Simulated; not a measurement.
Start of a relaxation of InTe on CdI2 (CdI2 octahedral (1T); InTe a predicted or substrate-bound sheet, here free; layers strained to one cell):

```yaml
crystal:
  lattice:
    - [4.24647, 0.00000, 0.00000]
    - [-2.12323, 3.67755, 0.00000]
    - [0.00000, 0.00000, 30.12000]
  atoms:
    - { symbol: I, position: [0.66667, 0.33333, 0.29880] }
    - { symbol: Cd, position: [0.00000, 0.00000, 0.35591] }
    - { symbol: I, position: [0.33333, 0.66667, 0.41301] }
    - { symbol: Te, position: [0.00000, 0.00000, 0.51594] }
    - { symbol: In, position: [0.33333, 0.66667, 0.56175] }
    - { symbol: In, position: [0.33333, 0.66667, 0.65538] }
    - { symbol: Te, position: [0.00000, 0.00000, 0.70120] }
```

Method: PBE+D3(BJ) (plane waves to 420 eV, PAW). Scalar-relativistic, without spin–orbit coupling. Its k-point mesh 9×9×1, Fermi–Dirac width 0.01 eV. A dipole correction is on.

Held fixed: the whole cell; free forces relaxed under 0.012 eV/Å.

Task: What does it relax into, and how much energy is released?

Result: The energy falls by 0.038 eV, and the end has space group P3m1, which the start had and the run cannot lower; the largest move of an atom within the cell is 0.172 Å (I1).

```yaml
crystal:
  lattice:
    - [4.24647, 0.00000, 0.00000]
    - [-2.12323, 3.67755, 0.00000]
    - [0.00000, 0.00000, 30.12000]
  atoms:
    - { symbol: I, position: [0.66667, 0.33333, 0.29310] }
    - { symbol: Cd, position: [0.00000, 0.00000, 0.35068] }
    - { symbol: I, position: [0.33333, 0.66667, 0.40817] }
    - { symbol: Te, position: [0.00000, 0.00000, 0.51852] }
    - { symbol: In, position: [0.33333, 0.66667, 0.56628] }
    - { symbol: In, position: [0.33333, 0.66667, 0.65869] }
    - { symbol: Te, position: [0.00000, 0.00000, 0.70654] }
```
